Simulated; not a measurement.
Band offset of MgSe/ZnSe (001) on Ge by the potential line-up, from a (001) superlattice of 6 double layers of MgSe and 6 of ZnSe (both in the zinc blende type), in-plane lattice that of Ge; the cell holds Mg6Se12Zn6 (MgSe held in this type, which need not be the stable form). Offsets are the edge of ZnSe less that of MgSe.

Values marked by level come from PBE (plane waves to 420 eV, PAW); HSE06 (plane waves to 420 eV, PAW). Geometries and values that name no level are of the first. Scalar-relativistic, without spin–orbit coupling; PBE gaps are too small against experiment. Its k-point mesh 6×6×1, Fermi–Dirac width 0.01 eV. HSE06 ran on meshes of its own (5×5×3, 5×5×4); its edges and gaps are taken over the mesh and over extra points off it, mostly where PBE has its edges.

| quantity (eV) | MgSe | ZnSe |
|---|---|---|
| valence edge over the bulk's mean potential (HSE06) | -0.122 | 0.727 |
| conduction edge over the same (HSE06) | 3.384 | 2.928 |

In the superlattice the mean electrostatic potential energy in ZnSe lies -0.089 eV against that in MgSe (PBE).

**Question.** Work out the offsets and the type of alignment.

**Answer.** Valence: 0.727 − (-0.122) + (-0.089) = +0.76 eV. Conduction: 2.928 − (3.384) + (-0.089) = -0.55 eV. The junction is type I (straddling).
